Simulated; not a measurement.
Consider KMgF3 in the cubic perovskite structure (space group Pm-3m, No. 221; a = 3.9913 Å).

Structures relaxed with plane-wave PAW DFT at the PBEsol level (unnamed code 420 eV), without spin-orbit coupling.

Base:

Simulated powder pattern, Cu Kα1, λ = 1.54056 Å (kinematic, ideal powder, no thermal factors, no anomalous dispersion; the 10 strongest lines at most, above 2 %, up to 2θ = 90°):

```tsv
2θ (°)	I/Imax (%)	hkl
31.68	83	(110)
39.06	75	(111)
45.41	100	(200)
56.42	30	(211)
66.17	52	(220)
75.22	12	(310)
79.59	16	(311)
83.91	16	(222)
```

After one change:

Simulated powder pattern, Cu Kα1, λ = 1.54056 Å (kinematic, ideal powder, no thermal factors, no anomalous dispersion; the 10 strongest lines at most, above 2 %, up to 2θ = 90°):

| 2θ (°) | I/Imax (%) |
|---|---|
| 32.62 | 85 |
| 40.23 | 75 |
| 46.80 | 100 |
| 58.20 | 30 |
| 68.33 | 51 |
| 77.79 | 13 |
| 82.38 | 16 |
| 86.92 | 16 |

**Question.** Which of these changes matches the shifts?
A) pressure 0.7 GPa
B) pressure 7.5 GPa
C) pressure 10 GPa
D) pressure −2 GPa

**Answer.** B, pressure 7.5 GPa. Its volume per atom is 11.68 Å³ against 12.72 Å³, and its space group is Pm-3m (No. 221).

Load acts through the strain it causes; cell and atoms are relaxed under it. No phonon test of stability was made. No other phases were tried under pressure.
